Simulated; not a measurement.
A structure of Si0.75Ge0.25, ordered (0 0 1) on silicon (0 0 1) (film strained to the substrate, faces as cut) off equilibrium:

```xyz
38
Lattice="5.4700 0.0000 -0.1102 0.0000 5.4700 -0.1510 -0.3352 -0.0908 26.4167" Properties=species:S:1:pos:R:3 pbc="T T T"
Si     5.1905     5.1531     1.8529
Si     2.4493     2.4134     1.9947
Si     1.0545     1.0037     0.6920
Si     3.7812     3.7375     0.5784
Si     2.5226     5.2426     4.6406
Si     5.2570     2.5081     4.6613
Si     3.8621     1.0970     3.3628
Si     1.1227     3.8355     3.3421
Si     5.3079     5.3135     7.3068
Si     2.5725     2.5788     7.4379
Si     1.1812     1.1769     6.1443
Si     3.9152     3.9113     6.0136
Si     2.6154     5.3758    10.0791
Si     5.3501     2.6413    10.0996
Si     3.9576     1.2405     8.8059
Si     1.2226     3.9754     8.7863
Si     5.4001     5.4499    12.7438
Si     2.6658     2.7141    12.8763
Si     1.2722     1.3100    11.5789
Si     4.0073     4.0443    11.4490
Si     2.7265     5.5388    15.5225
Si     5.4639     2.8052    15.5446
Si     4.0694     1.3892    14.2461
Si     1.3293     4.1273    14.2245
Ge     2.8723     0.3198    21.2592
Si     0.1709     3.0496    21.2371
Si     1.4240     1.5078    17.0331
Si     4.1239     4.2157    16.8957
Ge     0.0580     0.1878    18.5072
Si     2.8112     2.9231    18.3635
Si     4.2280     1.6760    19.7976
Si     1.4999     4.3190    19.7543
Si     1.5770     1.7970    22.6708
Si     4.3115     4.4430    22.4853
Ge     0.2295     0.4073    24.1087
Si     3.0004     3.1777    23.9657
Si     4.5778     2.1230    25.5604
Si     1.9377     4.7946    25.5530
```

The numbers are results of PBE (plane waves to 420 eV, PAW), not measurements. Scalar-relativistic, without spin–orbit coupling; the runs are not spin-polarised. Its k-point mesh 4×4×1, Fermi–Dirac width 0.05 eV.

### Question
What forces act on the atoms (eV/Å, in the order given), and what is the pressure?

### Answer
| atom | Fx | Fy | Fz |
|---|---|---|---|
| Si1 | -0.056 | -0.033 | 0.199 |
| Si2 | -0.051 | -0.044 | 0.219 |
| Si3 | 0.068 | 0.182 | -0.056 |
| Si4 | 0.068 | 0.070 | 0.341 |
| Si5 | -0.030 | -0.036 | -0.025 |
| Si6 | -0.037 | -0.028 | -0.024 |
| Si7 | -0.005 | 0.018 | 0.052 |
| Si8 | 0.030 | -0.002 | 0.067 |
| Si9 | -0.001 | 0.020 | -0.021 |
| Si10 | 0.004 | 0.021 | -0.017 |
| Si11 | -0.024 | -0.028 | -0.043 |
| Si12 | -0.032 | -0.034 | -0.031 |
| Si13 | 0.025 | 0.041 | 0.007 |
| Si14 | 0.021 | 0.038 | 0.004 |
| Si15 | -0.005 | -0.032 | 0.009 |
| Si16 | -0.010 | -0.024 | 0.001 |
| Si17 | 0.042 | 0.025 | -0.028 |
| Si18 | 0.037 | 0.033 | 0.012 |
| Si19 | 0.001 | -0.017 | 0.022 |
| Si20 | -0.007 | -0.002 | 0.018 |
| Si21 | 0.009 | 0.024 | 0.044 |
| Si22 | 0.039 | -0.014 | 0.087 |
| Si23 | 0.015 | 0.023 | 0.036 |
| Si24 | 0.005 | 0.058 | 0.021 |
| Ge25 | 0.033 | 0.026 | -0.140 |
| Si26 | -0.015 | -0.045 | -0.146 |
| Si27 | 0.060 | 0.076 | 0.058 |
| Si28 | -0.001 | 0.070 | 0.062 |
| Ge29 | 0.000 | -0.012 | 0.053 |
| Si30 | -0.014 | -0.065 | 0.062 |
| Si31 | 0.032 | -0.104 | -0.049 |
| Si32 | -0.109 | 0.068 | 0.040 |
| Si33 | -0.012 | -0.054 | -0.226 |
| Si34 | -0.024 | -0.017 | -0.171 |
| Ge35 | -0.035 | -0.056 | 0.061 |
| Si36 | -0.055 | 0.006 | 0.107 |
| Si37 | 0.189 | -0.330 | -0.226 |
| Si38 | -0.153 | 0.178 | -0.378 |

Pressure: -0.17 GPa.
